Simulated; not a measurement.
A structure of wurtzite AlN, (11-20) cell, strained to GaN (held in plane at the lattice of GaN) off equilibrium:

```xyz
8
Lattice="5.5739 0.0000 0.0000 0.0000 5.2437 0.0000 0.0000 0.0000 3.0487" Properties=species:S:1:pos:R:3 pbc="T T T"
Al     0.0000     0.0000     0.0000
N      0.0000     1.9716     0.0000
Al     3.7159     2.6219     0.0000
N      3.7159     4.5935     0.0000
Al     2.7870     0.0000     1.5244
N      2.7870     1.9716     1.5244
Al     0.9290     2.6219     1.5244
N      0.9290     4.5935     1.5244
```

Level of theory: PBE (plane waves to 420 eV, PAW). Spin–orbit coupling is left out. Its k-point mesh 6×6×10, Fermi–Dirac width 0.01 eV.

Question: What forces act on the atoms (eV/Å, in the order given), and what is the pressure?

Answer: 
| atom | Fx | Fy | Fz |
|---|---|---|---|
| Al1 | -0.306 | 0.054 | 0.000 |
| N2 | -0.385 | -0.054 | 0.000 |
| Al3 | 0.306 | 0.054 | 0.000 |
| N4 | 0.385 | -0.054 | 0.000 |
| Al5 | -0.306 | 0.054 | 0.000 |
| N6 | -0.385 | -0.054 | 0.000 |
| Al7 | 0.306 | 0.054 | 0.000 |
| N8 | 0.385 | -0.054 | 0.000 |

Pressure: -7.30 GPa.
